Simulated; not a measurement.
## Cu under a change: biaxial strain +1.67 %, plane normal [111], relaxed out of plane

Base system: Cu in the fcc (Cu type) structure (space group Fm-3m, No. 225; a = 3.630 Å; relaxed with 0.1 eV smearing). Axes: x, y, z lie along the cube axes.

Perturbation: biaxial strain +1.67 %, plane normal [111], relaxed out of plane (Cartesian); in-plane vectors clamped, the third vector and the atoms free.

Method: PBE, no SOC. Γ-centred 31×31×31 mesh, Fermi–Dirac width 0.1 eV.

The volume per atom increases by 0.25 Å³ to 12.21 Å³ and the space group becomes R-3m (No. 166) (base: Fm-3m (No. 225)). The shortest interatomic distance decreases by 0.63 pm to 256.0 pm and the energy rises by 5.2 meV/atom. The pressure (mean of the normal stresses, compression positive) goes from zero to -2.7 GPa and the band gap remains zero. The out-of-plane strain is -1.22 % and the ratio −ε⊥/ε∥ comes out as 0.73. The mean in-plane stress (compression positive) comes out as -4.0 GPa.

Final structure (turned so that z lies along the plane normal):

```yaml
crystal:
  lattice:
    - [2.60957, 0.00000, 0.00000]
    - [1.30479, 2.25996, 0.00000]
    - [1.30479, -0.75332, 2.07015]
  atoms:
    - { symbol: Cu, position: [0.00000, 0.00000, 0.00000] }
```

Cost of the whole job for the changed cell (relaxation, final SCF and bands): about 3.0 core-minutes (a rough figure).

Stability against distortions was not tested. All final runs are without spin polarisation.
